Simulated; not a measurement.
Point-defect migration in orthorhombic SrSnO3

Some mobile defects of orthorhombic SrSnO3. The numbers are results of PBE, PAW (plane waves to 420 eV), not measurements.

Each figure is the lowest single hop between equivalent sites among the routes that converged and passed our checks, counted from the lowest site run. It need not be the barrier to long-range diffusion, and untried routes may lie lower. Climbing-image NEB, static nuclei, fixed cells, no finite-size correction; on the finer meshes named, energies are single points at the band's geometries. Saddle orders were checked for a part of the study's bands only and are not shown. Vacancies start on their lattice site; split forms were not set up. Charge states are imposed.

```json
[
 {"Defect": "interstitial Li, charge +1", "Route": "Li moves farthest", "Hop (Å)": "1.28", "Direction in the unit cell": "(0.00, 0.16, 0.00)", "Neighbours at the saddle": "O at 1.80, O at 1.83, 2 O at 2.20 Å", "Cell": "80 sites, 2×2×2 shifted", "Barrier (eV)": "0.13"},
 {"Defect": "Sr vacancy, charge -2", "Route": "a nearby Sr jumps into the vacancy", "Hop (Å)": "4.07", "Direction in the unit cell": "(-0.49, 0.00, 0.51)", "Neighbours at the saddle": "O at 2.29, O at 2.31, 2 O at 2.40 Å", "Cell": "80 sites, 2×2×2 shifted", "Barrier (eV)": "3.11"},
 {"Defect": "Sn vacancy, charge -4", "Route": "a nearby Sn jumps into the vacancy", "Hop (Å)": "4.25", "Direction in the unit cell": "(-0.52, 0.00, -0.52)", "Neighbours at the saddle": "O at 1.86, O at 1.98, O at 2.02, O at 2.08 Å", "Cell": "80 sites, 2×2×2 shifted", "Barrier (eV)": "5.00"}
]
```
